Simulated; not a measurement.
# Input and output of a self-consistent single point for YGe₂ (I4_1/amd, 6 atoms in the cell) (unnamed code)

Level of theory: PBEsol, PAW files made with PBE (plane waves; the unnamed code).

This input was run:

Unnamed-code input:
```yaml
# YGe2
crystal:
  lattice:
    - [-2.021885, 2.021885, 8.427694]
    - [2.021885, -2.021885, 8.427694]
    - [2.021885, 2.021885, -8.427694]
  atoms:
    - { symbol: Y, position: [0.500000, 0.500000, 0.000000] }
    - { symbol: Y, position: [0.250000, 0.750000, 0.500000] }
    - { symbol: Ge, position: [0.827990, 0.327990, 0.500000] }
    - { symbol: Ge, position: [0.077990, 0.077990, 0.000000] }
    - { symbol: Ge, position: [0.922010, 0.922010, 0.000000] }
    - { symbol: Ge, position: [0.672010, 0.172010, 0.500000] }
kpoints:
  mp_grid:
    grid: [5, 5, 5]
hamiltonian:
  xc: pbesol
  pseudopotentials:
    paw: { folder: ./paw }
    kind: paw
scf:
  occupations:
    method: fermi_dirac
    width: 0.1
output:
  forces: true
  eigenvalues: true
  stress: true
```

Log, with long lists cut:

```
WARN basis.ecutwfc = 420 eV, the default
basis.fft_grid_basis auto: the FFT boxes are laid along the combinations [[1, 0, 1], [0, 1, 1], [0, 0, 1]] of the cell's own vectors, 4.044, 4.044 and 8.900 Å …
Pseudopotentials: kind: paw
Pseudopotential: Y, paw, valence charge 11
Pseudopotential: Ge, paw, valence charge 14
Crystal: 6 atoms, lattice volume = 137.810 Å³
Basis set: ecut = 420 eV, 2689 PW (Γ), FFT grids on a1+a3, a2+a3, a3, exchange–correlation on 60×60×120 points (8 copies of the dense FFT grid, shifted against one another)
Bands: 47, of which v1, the nominal top of the filled ones, is band 39 counted from 1 (38 counted from 0)
Symmetry: 16 space group operations
Space group: I41/amd (ITA 141), of the structure as read, at distance tolerance 5.2e-5 Å
k-points: 18 of 125
PAW frozen core: Y, regenerated for the run's functional, and the local potential with it
PAW frozen core: Ge, regenerated for the run's functional, and the local potential with it
Initial density: superposition of atomic densities (chi_scale 0.1, normalization cell, long waves kept (reshape's long-wave potential 0.00 eV rms))
Initial wavefunctions: pseudopotential atomic-orbital guess
Eigensolver: davidson
Functional: x = pbesol(κ = 0.804, μ = 0.12345679012345678), c = pbesol(β = 0.046)
SCF iter   1: F=—  HF=-24608.453437 eV  |F-HF|=—  |Δ(HF+E_count)|=         —  Δρ=3.27e-2  dr2=2.64e0  ethr=3.10e-3  ⟨swp⟩=6.4  Hψ=3217  notcnv=0
all-band conjugate gradients solve this SCF's bands
preconditioner: auto → Kerker (q_TF=auto, 2.481 Å⁻¹)
SCF iter   2: F=—  HF=-24607.865963 eV  |F-HF|=—  |Δ(HF+E_count)|=   5.87e-1  Δρ=1.74e-2  dr2=6.84e-1  ethr=3.10e-3  ⟨swp⟩=3.7  Hψ=1810  notcnv=0
SCF iter   3: F=—  HF=-24607.706179 eV  |F-HF|=—  |Δ(HF+E_count)|=   1.60e-1  Δρ=6.61e-3  dr2=8.92e-2  ethr=8.77e-4  ⟨swp⟩=3.9  Hψ=1707  notcnv=0
SCF iter   4: F=—  HF=-24607.681070 eV  |F-HF|=—  |Δ(HF+E_count)|=   2.51e-2  Δρ=2.07e-3  dr2=1.01e-2  ethr=1.14e-4  ⟨swp⟩=2.2  Hψ=1669  notcnv=0
SCF iter   5: F=—  HF=-24607.680140 eV  |F-HF|=—  |Δ(HF+E_count)|=   9.30e-4  Δρ=5.58e-4  dr2=8.78e-4  ethr=1.30e-5  ⟨swp⟩=2.1  Hψ=1137  notcnv=0
SCF iter   6: F=—  HF=-24607.679967 eV  |F-HF|=—  |Δ(HF+E_count)|=   1.73e-4  Δρ=1.51e-4  dr2=5.08e-5  ethr=1.13e-6  ⟨swp⟩=2.7  Hψ=1509  notcnv=0
SCF iter   7: F=—  HF=-24607.679955 eV  |F-HF|=—  |Δ(HF+E_count)|=   1.20e-5  Δρ=4.08e-5  dr2=3.77e-6  ethr=6.52e-8  ⟨swp⟩=2.0  Hψ=1513  notcnv=0
SCF iter   8: F=—  HF=-24607.679955 eV  |F-HF|=—  |Δ(HF+E_count)|=   4.74e-7  Δρ=1.18e-5  dr2=3.75e-7  ethr=4.83e-9  ⟨swp⟩=2.0  Hψ=1043  notcnv=0
SCF iter   9: F=-24607.679955 eV  HF=-24607.679955 eV  |F-HF|=6.72e-9  |Δ(HF+E_count)|=   7.92e-8  Δρ=3.11e-6  dr2=1.67e-8  ethr=1.28e-10  ⟨swp⟩=6.1  Hψ=3055  notcnv=0
SCF 1 converged in 9 iterations: F = -24607.679955 eV  dr2 = 1.67e-8
SCF converged after 9 iterations
Free energy (F): -24607.679955 eV
Harris-Foulkes:  -24607.679955 eV  (|F-HF|=6.72e-9)
Internal energy: -24607.608061 eV  (E = F + TS)
E sigma→0 (E₀):  -24607.644008 eV
Entropy (-TS):   -0.071894 eV (-11.982 meV/atom)
Fermi energy:    10.500937 eV
--- Per-component energies (eV) ---
  E_band       = -710.475834
  E_kinetic    = 999.349126
  E_local      = -9767.887699  (includes V_loc(G=0)·N_el)
  E_nonlocal   = 926.515927
  E_hartree    = 4517.680670
  E_xc         = -640.374929
  E_vxc        = -672.164036  (∫ρ·V_xc dr)
  E_paw        = -13409.202002  (= ΣΔE_a)
  E_vpaw       = -1231.650221  (= ΣTr[D̂ρ^β])
  E_aug_tail   = 0.000100  (compensation charges beyond the density's cutoff)
  E_ewald      = -7237.658551
  E_core_change = 3.969298  (= ΣΔE_core)
  E_smearing   = -0.071894  (= −TS)
  E_closure    = 0.000000  (closes the sum)
  Σ components = -24607.679955   (vs F -24607.679955, Δ=0.00e0)
--- Forces (eV/Å), atoms counted from 1 ---
  atom   1  Y      0.00000000     0.00000000     0.00000000
  atom   2  Y      0.00000000     0.00000000     0.00000000
  atom   3  Ge     0.00000000    -0.00000000    -0.04996953
  atom   4  Ge    -0.00000000    -0.00000000    -0.04996953
  atom   5  Ge     0.00000000    -0.00000000     0.04996953
  atom   6  Ge     0.00000000    -0.00000000     0.04996953
  max |Σ_I F_I| component: 2.43e-17 eV/Å
--- Stress (GPa, compression-positive) ---
       -5.706765       0.000000       0.000000
        0.000000      -5.706765       0.000000
        0.000000       0.000000      -4.900739
  P = ⅓ Tr σ = -5.4381 GPa (-54.381 kbar)
  The stress holds the Pulay correction. Without it, at fixed plane waves, as pw.x and ABINIT print it: P = -5.4561 GPa
--- Band table (eV; the first three rows and the last of 18) ---
  k-point 0: bands = ["-32.5646", "-32.5635", "-14.1370", "-14.1370", "-14.1356", "-14.0462", "-14.0233", "-14.0001", "-14.0001", "-13.9827", "-13.9749", "-13.9698", "-13.9680", "-13.9526", "-13.9526", "-13.9048", "-13.9039", "-13.9007", "-13.9007", [...]
  k-point 1: bands = ["-32.5612", "-32.5603", "-14.1349", "-14.1293", "-14.1135", "-14.0508", "-14.0146", "-14.0102", "-14.0052", "-13.9874", "-13.9860", "-13.9822", "-13.9803", "-13.9408", "-13.9398", "-13.9163", "-13.9129", "-13.9031", "-13.8911", [...]
  k-point 2: bands = ["-32.5556", "-32.5553", "-14.1118", "-14.1016", "-14.0819", "-14.0716", "-14.0562", "-14.0508", "-13.9967", "-13.9938", "-13.9930", "-13.9895", "-13.9648", "-13.9318", "-13.9309", "-13.9256", "-13.9166", "-13.9147", "-13.8851", [...]
  k-point 17: bands = ["-32.5624", "-32.5623", "-14.1366", "-14.1298", "-14.1089", "-14.0947", "-14.0049", "-13.9913", "-13.9871", "-13.9867", "-13.9787", "-13.9746", "-13.9625", "-13.9532", "-13.9494", "-13.9417", "-13.9050", "-13.9025", [...]
```

The run converged in 9 iterations.

The starting cell comes from a database of computed structures (which also holds hypothetical and non-ambient phases and stackings), without a prior relaxation at this level. Its lattice was rescaled by a random factor within 2.5 % of one. With a pressure of about -5 GPa the cell is away from its equilibrium volume at this level. The unnamed code's pressure includes its estimate of the finite-basis (Pulay) stress.
